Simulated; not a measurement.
Take CaS in the rock salt structure (space group Fm-3m, No. 225; a = 5.7120 Å) as the base. Axes: x, y, z lie along the cube axes.

Calculations: PBE (plane waves to 420 eV, PAW, no spin-orbit coupling).

For the base:

| Property | Result |
|---|---|
| Volume per atom | 23.30 Å³ |

Now apply this change: biaxial strain +3.00 %, plane normal [001], relaxed out of plane (Cartesian); in-plane vectors clamped, the third vector and the atoms free.

**Question.** How does this affect the volume per atom?

**Answer.** The volume per atom rises by 1.14 Å³ to 24.44 Å³.

Whether these cells are dynamically stable was not tested.

The program is an electronic-structure code.
